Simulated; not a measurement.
Formation energies of neutral defects against the elements (graphite for carbon, diatomic gases, S8), in fcc Cu (eV), each at one geometry relaxed with PBE and evaluated with PBE, r2SCAN. Details: 32-site cell; 6×6×6 shifted k-points; no spin–orbit coupling; no Hubbard U; energies good to tenths of an eV; the relaxation kept the symmetry of the starting site.

```
defect             x: PBE (eV)  y: r2SCAN (eV)
-----------------  -----------  --------------
Al on the Cu site        -0.73           -0.85
Si on the Cu site        -0.27           -0.29
Mg on the Cu site        -0.10           -0.17
Ni on the Cu site         0.04            0.15
Ru on the Cu site         0.99            0.89
Ta on the Cu site         1.09            0.91
Cu vacancy                1.11            1.33
W on the Cu site          2.04            2.01
Nb on the Cu site         1.17               ?
```

**Question.** Fit a straight line to the 8 complete rows and predict the last.

**Answer.** Means: x = 0.521, y = 0.497; Sxx = 6.006, Sxy = 6.097. Slope 6.097 / 6.006 = 1.02, intercept 0.497 − 1.02 × 0.521 = -0.03 eV; the rows scatter by 0.14 eV about the line, and R² = 0.98. Prediction: -0.03 + 1.02 × 1.17 = 1.16 eV. The calculation gave 0.98 eV, 0.18 eV below the line, within twice its scatter.
